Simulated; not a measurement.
One system, several functionals: AlN (wurtzite), prismatic {10-10} plane, cut in the gap of 0.90 Å between AlN and AlN layers, slip along 1/3<11-20>

Plane waves (420 eV; r2SCAN 500 eV), PAW. Every level runs on PBE's geometry and lattice, references too; where a level's own lattice differs, its energies carry a bias. One fault in a tilted cell, atoms relaxed along the normal alone, height held. The relaxation kept the symmetry of its start, so a lower minimum of less symmetry isn't excluded. Γ-centred 8×5×2 mesh, Fermi-Dirac smearing of 0.05 eV. Scalar-relativistic, no spin-orbit coupling.

```tsv
level	highest fault energy of the shifts 1/6, 1/3, 1/2 and 2/3 (J/m²)	pressure of the bulk reference at PBE's lattice (GPa)	cost of a single point against PBEsol's (rough)
LDA	?	?	1
PBEsol	4.35	-3.4	1
PBE	4.42	0.0	like PBEsol
r2SCAN	4.45	?	2
```

What belongs in the gaps?


- LDA, highest fault energy of the shifts 1/6, 1/3, 1/2 and 2/3 (J/m²): 4.10
- LDA, pressure of the bulk reference at PBE's lattice (GPa): -8.1
- r2SCAN, pressure of the bulk reference at PBE's lattice (GPa): -4.6
